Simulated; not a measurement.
Response to strain in PbTiO3

The reference is PbTiO$_{3}$ in the cubic perovskite structure (space group Pm-3m, No. 221).

```yaml
crystal:
  lattice:
    - [3.93551, 0.00000, 0.00000]
    - [0.00000, 3.93551, 0.00000]
    - [0.00000, 0.00000, 3.93551]
  atoms:
    - { symbol: Pb, position: [0.00000, 0.00000, 0.00000] }
    - { symbol: Ti, position: [0.50000, 0.50000, 0.50000] }
    - { symbol: O, position: [0.00000, 0.50000, 0.50000] }
    - { symbol: O, position: [0.50000, 0.50000, 0.00000] }
    - { symbol: O, position: [0.50000, 0.00000, 0.50000] }
```

Strains are applied to the cell and any free atomic positions relax.

The values are results of plane-wave PAW DFT at the r2SCAN level (unnamed code 500 eV), scalar-relativistic without spin-orbit coupling, earlier PAW set, not measurements.

Computed cases, in order: isotropic strain −1.05 %; isotropic strain −0.68 %; the unstrained base; isotropic strain +0.43 %; isotropic strain +1.20 %.

Between which two neighbouring cases does the gap turn between direct and indirect?

Between isotropic strain −0.68 % (1.90 eV, direct at X) and the unstrained base (1.93 eV, indirect, X → Γ). The whole series: isotropic strain −1.05 %: 1.89 eV, direct at X; isotropic strain −0.68 %: 1.90 eV, direct at X; the unstrained base: 1.93 eV, indirect, X → Γ; isotropic strain +0.43 %: 1.94 eV, indirect, X → Γ; isotropic strain +1.20 %: 1.96 eV, indirect, X → Γ.

Spin-orbit coupling, missing from the scalar runs, can matter with Pb. Whether these cells are dynamically stable was not tested. All final runs are without spin polarisation. Many cubic perovskites are stable only at high temperature; tilts and polar distortions were not tested. This is not the structure that PbTiO3 has at room temperature and ambient pressure.
